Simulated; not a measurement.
A run: MoTe2 in a hypothetical cubic fluorite-type structure (the real compound is layered), with a change (Mo → B); r2SCAN, PAW, 500 eV (no spin-orbit coupling).

Input:

Input:
```yaml
crystal:
  lattice:
    - [0, 3.2689455375, 3.2689455375]
    - [3.2689455375, 0, 3.2689455375]
    - [3.2689455375, 3.2689455375, 0]
  atoms:
    - { symbol: B, position: [0, 0, 0] }
    - { symbol: Te, position: [0.25, 0.25, 0.25] }
    - { symbol: Te, position: [0.75, 0.75, 0.75] }
basis: { ecutwfc: 500, ecutrho_ratio: 4, xc_grid: 4, fft_grid_basis: typed }
kpoints: { mp_grid: { grid: [12, 12, 12] } }
hamiltonian:
  xc: r2scan
  dispersion: none
  pseudopotentials: { kind: paw }
scf: { occupations: { method: fermi_dirac, width: 0.05 }, convergence: { dr2_threshold: 0.0000000003 } }
output: { forces: true, stress: true }
checkpoint: { write: state.ck, write_every: 1000 }
```

Output (explanatory and most iteration lines left out):

```
Pseudopotential: B, paw, valence charge 3
Pseudopotential: Te, paw, valence charge 16
Crystal: 3 atoms, lattice volume = 69.864 Å³
Basis set: ecut = 500 eV, 1807 PW (Γ), exchange–correlation on 144×144×144 points (64 copies of the dense FFT grid, shifted against one another)
Bands: 22, of which v1, the nominal top of the filled ones, is band 18 counted from 1 (17 counted from 0)
Symmetry: 48 space group operations
Space group: Fm-3m (ITA 225), of the structure as read, at distance tolerance 4.1e-5 Å
k-points: 72 of 1728
Functional: x = r2scan, c = r2scan; τ floored in thin density (d = 2e-4 eV/Å³)
SCF iter   1: F=—  HF=-14142.080133 eV  |F-HF|=—  |Δ(HF+E_count)|=         —  Δρ=4.84e-3  dr2=2.83e-2  dr2_τ=2.44e-3  ethr=1.77e-3  ⟨swp⟩=6.1  Hψ=7501  notcnv=0
SCF iter   2: F=—  HF=-14142.093747 eV  |F-HF|=—  |Δ(HF+E_count)|=   1.36e-2  Δρ=8.00e-4  dr2=7.81e-4  dr2_τ=8.85e-5  ethr=8.08e-5  ⟨swp⟩=2.2  Hψ=3021  notcnv=0  defer=12
SCF 1 converged in 7 iterations: F = -14142.093904 eV  dr2 = 4.25e-12
SCF converged after 7 iterations
Free energy (F): -14142.093904 eV
Internal energy: -14142.080587 eV  (E = F + TS)
E sigma→0 (E₀):  -14142.087245 eV
Entropy (-TS):   -0.013317 eV (-4.439 meV/atom)
Fermi energy:    10.057214 eV
--- Forces (eV/Å), atoms counted from 1 ---
  atom   1  B     -0.00000000     0.00000000     0.00000000
  atom   2  Te     0.00000000     0.00000000     0.00000000
  atom   3  Te     0.00000000     0.00000000     0.00000000
--- Stress (GPa, compression-positive) ---
       -0.000892      -0.000000       0.000000
       -0.000000      -0.000892      -0.000000
        0.000000       0.000000      -0.000892
  P = ⅓ Tr σ = -0.0009 GPa (-0.009 kbar)
```

This fluorite-type BTe2 is a hypothetical phase: it was relaxed in the symmetry of its start and not tested for stability. No spin polarisation for BTe2 (odd electron count).
